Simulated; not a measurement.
```yaml
crystal:
  lattice:
    - [2.93084, 0.00000, 0.00000]
    - [-1.46542, 2.53818, 0.00000]
    - [0.00000, 0.00000, 14.41305]
  atoms:
    - { symbol: Ag, position: [0.00000, 0.00000, 0.00000] }
    - { symbol: Ag, position: [0.66667, 0.33333, 0.16656] }
    - { symbol: Ag, position: [0.33333, 0.66667, 0.33309] }
    - { symbol: Ag, position: [0.66667, 0.33333, 0.50000] }
    - { symbol: Ag, position: [0.33333, 0.66667, 0.66691] }
    - { symbol: Ag, position: [0.66667, 0.33333, 0.83344] }
```

The numbers are results of PBE (plane waves to 420 eV, PAW), not measurements. Scalar-relativistic, without spin–orbit coupling. Its k-point mesh 27×27×8, Fermi–Dirac width 0.1 eV.

Q: Which polytype is this, and how does it compare with the cubic form?

A: Ag 6H (hchhhc), stacking ACBCBC, hexagonality 67 %, space group P-6m2 (a stacking that need not occur in nature); +3 meV/atom against 3C, layer spacing over a = 0.8196 (ideal 0.8165).
